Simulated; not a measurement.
Take LiNbO₃ in its paraelectric high-temperature phase (space group R-3c, No. 167; a = 5.185 Å, c = 13.689 Å (hexagonal axes)) as the base. Axes: x lies along a and z along c of the hexagonal cell.

The values are results of an electronic-structure code, r2SCAN, PAW, cutoff 500 eV, without spin-orbit coupling, not measurements.

Base values:

| Property | Value |
|---|---|
| Smallest direct gap | 3.09 eV |

Now apply this change: biaxial strain +0.76 %, plane normal [001], relaxed out of plane (Cartesian); in-plane vectors clamped, the third vector and the atoms free.

Q: How does this affect the smallest direct gap and out-of-plane strain?

A: The smallest direct gap falls by 0.03 eV, from 3.09 eV to 3.06 eV; the out-of-plane strain amounts to -0.55 %.

Both cells keep the centrosymmetric R-3c structure. The ground state of LiNbO₃ is the ferroelectric R3c phase, in which Li and Nb move off these sites along c.
